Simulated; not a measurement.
Ru: transverse stress against strain

Ru (hcp, P6_3/mmc, 13.776 Å³/atom at rest, c along z) under a strain ε along a direction in the basal plane (axis x), the other axes held. PBE in a plane-wave DFT program (PAW, default set), 420 eV, 24×24×14 Γ-centred mesh, Fermi-Dirac smearing 0.10 eV; ions are relaxed within the symmetry of each cell. Stress is positive for a compressed cell.

Here s stands for strain and y for stress zz.

```
strain (%)  stress zz (GPa)
----------  ---------------
-1.50                  2.64
-1.00                  1.74
-0.50                  0.86
0.00                   0.00
0.50                  -0.84
1.00                  -1.66
1.50                  -2.47
3.00                      ?
```

Taking a straight line for y over the 7 complete rows: Means: s 0, y 0.039. About the means, the sum of products is -11.915 and the sum of squares of s is 7.0000; the slope is their ratio. Least squares gives y = 0.039 - 1.7021·s. Residuals (row less fit): 0.048, -0.001, -0.030, -0.039, -0.028, 0.003, 0.044; standard error 0.039 (degrees of freedom: 5). The slope gives the elastic constant C13 = 170 ± 1.5 GPa.

Q: What does the fit predict for y at s = 3.00, and how far is the calculated value from it?

A: y = 0.039 - 1.7021 × 3.0 = -5.067 GPa. The calculation gives -4.78 GPa, 0.287 GPa above the prediction (3.9 % of the range of y in the table). The row lies outside the fitted rows, so this is an extrapolation. From the scatter of the fitted rows alone, a prediction at this place has a standard error of 0.060 GPa, so the miss is 4.8 times that.

One order more, fitted to all 13 runs of the series, follows each within 0.01, so the miss is the next term of a smooth law. In a metal these values are sensitive to mesh and smearing; energies are taken to zero smearing, stresses follow the free energy. Rows are the converged runs of the series near zero and its far end; series whose fitted rows scatter by over a few per cent of the range, as at a crossing or softening among them, aren't shown in this form. Most that stay on the fit to the last digits aren't either.
